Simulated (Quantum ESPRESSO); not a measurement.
Troubleshooting Quantum ESPRESSO: a failed run on C (P-1, 2 atoms in the cell). The aim is a zone-centre phonon calculation with DFT, PBEsol, plane waves, PSlibrary ultrasoft (PBE) pseudopotentials.

The self-consistent step had converged with these keywords: prefix = C; ecutwfc = 45 Ry; ecutrho = 360 Ry; occupations = smearing; smearing = mp; degauss = 0.0073499 Ry; input_dft = pbesol; potentials = {C: C.pbe-n-rrkjus_psl.1.0.0.UPF}; K_POINTS = automatic 14 14 8 0 0 0; conv_thr = 1e-10 Ry. The next shown step is ph.x.

This input was run:

```fortran
phonons at the zone centre
&INPUTPH
   prefix = 'pwscf',
   outdir = './out',
   tr2_ph = 1.0d-14,
   fildyn = 'dyn.G',
/
0.0 0.0 0.0
```

Output, abridged:

```
     Reading xml data from directory:

     ./out/pwscf.save/
     Message from routine qexsd_readschema :
     xml data file ./out/pwscf.save/data-file-schema.xml not found

 %%%%%%%%%%%%%%%%%%%%%%%%%%%%%%%%%%%%%%%%%%%%%%%%%%%%%%%%%%%%%%%%%%%%%%%%%%%%%%
     Error in routine read_xml_file (1):
     fatal error reading xml file
 %%%%%%%%%%%%%%%%%%%%%%%%%%%%%%%%%%%%%%%%%%%%%%%%%%%%%%%%%%%%%%%%%%%%%%%%%%%%%%

     stopping ...
```

Problem. Read the log: what does the program object to, and what is the fix?

Solution. The fault is another prefix in a later step of the chain. A later step finds the saved data by prefix and folder. To fix it, use one prefix throughout. The program stopped in the step ph.x before computing anything there.

On the sound input: the starting cell was generated: these elements placed on a structure prototype, without a prior relaxation; it need not be a known phase or ordering of this composition. Its atoms were displaced at random from the sites of space group no. 194. With a pressure of about -14 GPa the cell is away from its equilibrium volume at this level.
